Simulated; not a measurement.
**SiC, response to strain**

The parent structure is SiC in the zinc blende structure (space group F-43m, No. 216; a = 4.380 Å). Axes: x, y, z lie along the cube axes.

Strains are applied to the cell and any free atomic positions relax; under biaxial strain the out-of-plane vector relaxes too.

Levels (PAW): PBE (420 eV, scalar-relativistic without spin-orbit coupling); r2SCAN (500 eV, no SOC).

The base cell above is that of PBE; each level relaxes its own structures.

| case | smallest direct gap, PBE | smallest direct gap, r2SCAN |
|---|---|---|
| biaxial strain +0.61 %, plane normal [001], relaxed out of plane | 4.51 eV | 5.02 eV |
| isotropic strain −4.37 % | 4.66 eV | 5.20 eV |
| isotropic strain −1.24 % | 4.57 eV | 5.09 eV |
| isotropic strain +5.41 % | 4.23 eV | 4.82 eV |
| strain tensor (xx, yy, zz, yz, xz, xy) = (−1.19, −0.49, −2.05, −0.39, +0.02, +0.63) % | 4.46 eV | 4.98 eV |

PBE lies below r2SCAN in every row, by 0.52 eV to 0.59 eV. They put the cases in the same order.

No phonon test of stability was made.
